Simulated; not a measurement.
Consider Al in the fcc (Cu type) structure (space group Fm-3m, No. 225; a = 4.040 Å).

(Cell as relaxed with PBE.)

Levels (PAW, earlier PAW set): PBE (420 eV, scalar-relativistic without spin-orbit coupling); r2SCAN (500 eV, without spin-orbit coupling).

Each level relaxes its own structure.

```tsv
base	PBE	r2SCAN
volume per atom	16.48 Å³	15.89 Å³
lattice parameter a	4.040 Å	3.991 Å
band gap	zero	zero
```

The change: Cu replaces 33.3 % of the Al, ordered in a cell of 3 atoms (starting symmetry Immm) and fully relaxed.

```tsv
quantity	PBE	r2SCAN
deviation of the volume from the linear (Vegard-type) interpolation	-1.8 %	___
shortest interatomic distance	2.689 Å	___
mixing energy (to 0.01 eV only: unlike meshes or grids)	-0.07 eV/atom	___
```

Given the PBE results, estimate those of r2SCAN.


- deviation of the volume from the linear (Vegard-type) interpolation, r2SCAN: -1.2 %
- shortest interatomic distance, r2SCAN: 2.662 Å
- mixing energy (to 0.01 eV only: unlike meshes or grids), r2SCAN: -0.06 eV/atom

PBE's deviation of the volume from the linear lies 0.6 % below r2SCAN's; PBE's shortest interatomic distance lies 0.027 Å above r2SCAN's (1.0 %). Neither level is exact; r2SCAN is the comparison here, not a measurement.

Each cell is one ordered arrangement of few atoms, which overstates ordering effects compared with a random alloy. Stability against distortions was not tested. All final runs are without spin polarisation.
